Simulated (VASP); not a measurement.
## TiN: stress against strain

TiN (rock salt, Fm-3m, 9.587 Å³/atom and stress up to 0.05 GPa in the relaxed cell, cube axes along x, y and z) under an equal strain ε along x and y, with z held. PBE in VASP (plane waves, PAW), 600 eV, 18×18×18 Γ-centred mesh, Methfessel-Paxton smearing 0.10 eV; ions are relaxed, or left where forces stay under 0.02 eV/Å, within the symmetry of each cell. Stress is positive for a compressed cell.

Here s stands for strain and y for stress xx.

```csv
strain (%),stress xx (GPa)
-3.00,?
-1.50,11.57
-1.00,7.46
-0.50,3.59
0.00,-0.05
0.50,-3.47
1.00,-6.68
1.50,-9.68
```

Q: Fit y against s with a straight line, and predict the withheld value at s = -3.00.

A: Means: s 0, y 0.391. About the means, the sum of products is -49.545 and the sum of squares of s is 7.0000; the slope is their ratio. Least squares gives y = 0.391 - 7.0779·s. Residuals (row less fit): 0.562, -0.009, -0.340, -0.441, -0.322, 0.007, 0.546; standard error 0.453 (degrees of freedom: 5). The slope gives the elastic constants C11 + C12 = about 710 GPa. At the withheld row, y = 0.391 - 7.0779 × (-3.0) = 21.625 GPa. The calculation gives 25.60 GPa, 3.975 GPa above the prediction (11.3 % of the range of y in the table). The row lies outside the fitted rows, so this is an extrapolation. From the scatter of the fitted rows alone, a prediction at this place has a standard error of 0.707 GPa, so the miss is 5.6 times that.

A polynomial of degree 2 through the 12 other runs of the series gives 25.31 there, so most of the miss is curvature that the fit leaves out. In a metal these values are sensitive to mesh and smearing; energies are taken to zero smearing, stresses follow the free energy. The runs aren't spin-polarised. For TiN: the electron count is odd and the run is not spin-polarised, which forces a metal. Rows are the converged runs of the series near zero and its far end, less any whose ions stayed unrelaxed beside relaxed ones; series whose fitted rows scatter by over a few per cent of the range, as at a crossing or softening among them, aren't shown in this form. Most that stay on the fit to the last digits aren't either.
